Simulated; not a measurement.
Base system: CdS in the zinc blende structure (space group F-43m, No. 216; a = 5.8248 Å).

It is then changed as follows: every S is replaced by Se; the structure is relaxed again.

Levels (PAW, earlier PAW set): PBEsol (420 eV, no spin-orbit coupling); PBEsol+SOC (420 eV, with spin-orbit coupling).

The geometry is relaxed with PBEsol.

| Quantity | Result |
|---|---|
| PBEsol lowest conduction level above the VBM at special points | Γ 0.48 eV; L 2.29 eV; X 3.01 eV; U 3.61 eV |
| PBEsol valence-band top at Γ | 0.00, 0.00, 0.00 eV |
| PBEsol electron mass | 0.049 mₑ (at Γ) |

Question: How does going to PBEsol+SOC change the hole mass, lowest conduction level above the VBM at special points, valence-band top at Γ and electron mass?

Answer: The hole mass (degenerate bands, along [100]) comes out as 0.054, 0.64 mₑ (at Γ); the lowest conduction level above the VBM at special points becomes Γ 0.36 eV; L 2.17 eV; X 2.89 eV; U 3.48 eV (PBEsol: Γ 0.48 eV; L 2.29 eV; X 3.01 eV; U 3.61 eV); the valence-band top at Γ (three highest Kramers pairs, from the VBM) goes from 0.00, 0.00, 0.00 eV to 0.00, 0.00, -0.37 eV; the electron mass goes from 0.049 mₑ (at Γ) to 0.044 mₑ (at Γ). The threefold valence maximum splits by Δso ≈ 0.37 eV.

Single points use the geometry relaxed with PBEsol. Differences between runs with and without spin-orbit coupling are approximate. The levels and masses belong to the bands next to the band gap. Masses are band curvatures over ±0.01 Å⁻¹ around the edge. No phonon test of stability was made.
